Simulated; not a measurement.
## One base run on CsBaSiHO4 (P1, 16 atoms in the cell) and variants with one or two settings moved

```
CsBaSiHO4
1.0
    6.12071     0.00000     0.00000
    0.00000     8.34262     0.00000
   -2.89849     0.00000     5.39480
Cs Ba Si H O
2 2 2 2 8
Direct
  0.36382   0.22628   0.72016
  0.63400   0.72828   0.28196
  0.01488   0.48137   0.01925
  0.97198   0.98653   0.99128
  0.69696   0.24827   0.38320
  0.31284   0.74444   0.62265
  0.52073   0.01092   0.46551
  0.47774   0.52512   0.53824
  0.85013   0.23732   0.22880
  0.16537   0.73425   0.76462
  0.87538   0.23652   0.67476
  0.12987   0.73730   0.31400
  0.48753   0.39455   0.30624
  0.49741   0.88410   0.68705
  0.50265   0.07838   0.31352
  0.49869   0.58035   0.68876
```

Base run A: HSE06, default PAW files made with PBE, self-consistent single point.

Its settings: basis.ecutwfc = 30.9 Ry; kpoints.mp_grid.grid = 2 2 2; hamiltonian.xc = hse06; hamiltonian.pseudopotentials = {kind: paw} (the program's default PAW files); scf.occupations.method = fixed.

The starting cell comes from a database of computed structures (which also holds hypothetical and non-ambient phases and stackings), without a prior relaxation at this level. Its atoms were displaced at random from the sites of space group no. 4. In the base run, forces exceed 1 eV/Å. The program's pressure includes its estimate of the finite-basis (Pulay) stress.

ΔF is the free energy per atom less that of run A. A dash stands where there is no value to compare (another energy zero or no entropy term, no result, no spin, no clean gap, or a mesh too coarse for one). Total energies depend on the potentials, the functional and any Hubbard or dispersion term, so they are compared only between runs that share all of them.

Runs:
- B: hamiltonian.xc: hse06 → pbesol [PBEsol]
- C: hamiltonian.xc: hse06 → pbe0 [PBE0]
- D: kpoints.mp_grid.grid: 2 2 2 → 1 1 1
- E: kpoints.mp_grid.grid: 2 2 2 → 2 1 2
- F: scf.convergence.dr2_threshold: default (1e-07 eV) → 0.001 eV
- G: scf.exx.singularity: default → regularized
- H: scf.mixing.algorithm: default (the program chose MSR1) → anderson; scf.mixing.beta: default → 0.05
- I: scf.mixing.preconditioner: default (the program chose none) → kerker

| run | ΔF (meV/atom) | pressure (GPa) | largest force (eV/Å) | gap on the mesh (eV) | k-points |
|---|---|---|---|---|---|
| A | 0.00 | 0.16 | 4.346 | 5.299 | 8 |
| B | – | -0.04 | 4.795 | 3.679 | 8 |
| C | – | 0.07 | 4.332 | 6.046 | 8 |
| D | 116.1 | 1.93 | 4.480 | 5.207 | 1 |
| E | 8.0 | 0.29 | 4.362 | 5.299 | 4 |
| F | 0.00 | 0.16 | 4.346 | 5.299 | 8 |
| G | – | 0.15 | 4.346 | 5.300 | 8 |
| H | 0.00 | 0.16 | 4.346 | 5.299 | 8 |
| I | 0.00 | 0.16 | 4.346 | 5.299 | 8 |

Run H against A: The free energy hardly moves (within 1 meV/atom), the pressure stays at 0.16 GPa, the largest force stays at 4.346 eV/Å and the gap on the mesh stays at 5.299 eV.

Run B against A: The pressure goes from 0.16 to -0.04 GPa, the largest force goes from 4.346 to 4.795 eV/Å and the gap on the mesh goes from 5.299 to 3.679 eV.

Run F against A: The free energy is nearly the same (within 1 meV/atom), the pressure stays at 0.16 GPa, the largest force stays at 4.346 eV/Å and the gap on the mesh stays at 5.299 eV.

Keys are those of the program.
